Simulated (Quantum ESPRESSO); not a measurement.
Worked example: self-consistent single point of ZnCu2SnS4 (I-4, 8 atoms in the cell) in Quantum ESPRESSO.

Level of theory: PBEsol, PSlibrary PAW (PBE) pseudopotentials (plane waves; Quantum ESPRESSO).

```
ZnCu2SnS4
1.0
   -2.75411     2.75411     5.50915
    2.75411    -2.75411     5.50915
    2.75411     2.75411    -5.50915
Zn Cu Sn S
1 2 1 4
Direct
  0.75000   0.25000   0.50000
  0.00000   0.00000   0.00000
  0.25000   0.75000   0.50000
  0.50000   0.50000   0.00000
  0.36432   0.37124   0.47758
  0.62876   0.10634   0.99308
  0.89366   0.88674   0.52242
  0.11326   0.63568   0.00692
```

Reference input (self-consistent single point, DFT, PBEsol, plane waves, PSlibrary PAW (PBE) pseudopotentials): ecutwfc = 55 Ry; ecutrho = 330 Ry; occupations = smearing; smearing = methfessel-paxton; degauss = 0.0099958 Ry; input_dft = pbesol; K_POINTS = automatic 5 5 5 1 1 1; conv_thr = 1e-10 Ry; mixing_beta = 0.5. This run's input differs from it in these lines:

```diff
@@ -42,3 +42,3 @@
 K_POINTS {automatic}
-5 5 5  1 1 1
+4 4 4  0 0 0
```

Log, with long lists cut:

```
     Self-consistent Calculation

     iteration #  1     ecut=    55.00 Ry     beta= 0.50

     Threshold (ethr) on eigenvalues was too large:
     Diagonalizing with lowered threshold

     total energy              =   -1358.69281981 Ry
     estimated scf accuracy    <       0.23599314 Ry

     iteration #  2     ecut=    55.00 Ry     beta= 0.50

     total energy              =   -1358.73142587 Ry
     estimated scf accuracy    <       0.08664161 Ry

     iteration #  3     ecut=    55.00 Ry     beta= 0.50

     total energy              =   -1358.74598492 Ry
     estimated scf accuracy    <       0.05781523 Ry

   [... 9 blocks of this kind left out ...]

     iteration # 13     ecut=    55.00 Ry     beta= 0.50
     Minimization algorithm failed to find Fermi energy: reverting to bisection
     Possible cause: smearing is larger than the electronic band-gap.

     total energy              =   -1358.75488749 Ry
     estimated scf accuracy    <          1.1E-10 Ry

     iteration # 14     ecut=    55.00 Ry     beta= 0.50
     Minimization algorithm failed to find Fermi energy: reverting to bisection
     Possible cause: smearing is larger than the electronic band-gap.
     End of self-consistent calculation

     the Fermi energy is     6.8171 ev

!    total energy              =   -1358.75488749 Ry
     estimated scf accuracy    <          9.8E-12 Ry
     smearing contrib. (-TS)   =       0.00009473 Ry
     internal energy E=F+TS    =   -1358.75498222 Ry

     convergence has been achieved in  14 iterations

     Forces acting on atoms (cartesian axes, Ry/au):

     atom    1 type  1   force =     0.00000000    0.00000000    0.00000000
     atom    2 type  2   force =    -0.00000000   -0.00000000    0.00000000
     atom    3 type  2   force =    -0.00000000    0.00000000   -0.00000000
     atom    4 type  3   force =     0.00000000    0.00000000    0.00000000
     atom    5 type  4   force =    -0.00152267   -0.00451663    0.00229176
   [... lines left out ...]

     Total force =     0.010577     Total SCF correction =     0.000002

          total   stress  (Ry/bohr**3)                   (kbar)     P=      -52.50
  -0.00035566   0.00000000   0.00000000          -52.32        0.00        0.00
  -0.00000000  -0.00035566   0.00000000           -0.00      -52.32        0.00
   0.00000000   0.00000000  -0.00035925            0.00        0.00      -52.85

   JOB DONE.
```

The run converged in 14 iterations. Against the reference run the free energy goes up by 1.2 meV/atom, the pressure moves little (-5.27 to -5.25 GPa), the largest force hardly changes (0.132 to 0.136 eV/Å) and no clean gap remains on the mesh (levels overlap or are partly filled), against 0.53 eV before. The change in gap comes from which k-points are sampled: the reference's shifted mesh leaves out Γ, which the unshifted 4 4 4 mesh includes, so the 0.53 eV is a gap between sampled points only and overestimates the gap at this level.

The starting cell comes from a database of computed structures (which also holds hypothetical and non-ambient phases and stackings), without a prior relaxation at this level. Its lattice was rescaled by a random factor within 2.5 % of one. Spin polarisation is off. The run gives no clean gap (levels at the Fermi energy touch, overlap or are partly filled at this smearing), which alone does not show that the compound is a metal.

Cost on one core of a shared machine: roughly 4 min.
